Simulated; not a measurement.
Start from SrTiO3 (space group I4/mcm, No. 140).

```
CELL_PARAMETERS angstrom
     -2.74364     2.74364     3.90436
      2.74364    -2.74364     3.90436
      2.74364     2.74364    -3.90436
ATOMIC_POSITIONS crystal
  Sr 0.75000 0.25000 0.50000
  Sr 0.25000 0.75000 0.50000
  Ti 0.00000 0.00000 0.00000
  Ti 0.50000 0.50000 0.00000
  O  0.77462 0.27462 0.04923
  O  0.22538 0.72538 0.95077
  O  0.27462 0.22538 0.50000
  O  0.72538 0.77462 0.50000
  O  0.75000 0.75000 0.00000
  O  0.25000 0.25000 0.00000
```

Method: PBEsol, no spin-orbit coupling.

One change was made to it. Results:

The c/a ratio decreases by 0.004, from 1.423 to 1.419; the volume per atom goes up by 0.40 Å³ to 12.16 Å³; the band gap changes from 1.97 eV to zero.

**Question.** Name the change that was made.
A) Ti → Re
B) O → Se
C) Ti → Zr

**Answer.** A, Ti → Re. For comparison, the volume per atom in the other runs: O → Se gives 23.50 Å³; Ti → Zr gives 13.69 Å³.

Stability against distortions was not tested. As relaxed here, SrReO3 and SrTiSe3 are hypothetical phases, not in the database extracts checked. For SrZrO3 in this form, whether it has been made was not checked. Seeded moments were not kept for Ti → Re. No Hubbard U is applied, and correlation can decide whether such a compound is a metal. All final runs are without spin polarisation. This is not the structure that SrTiO3 has at room temperature and ambient pressure. A zero or small gap of SrTiSe3 can be the functional's error rather than a property of the material.
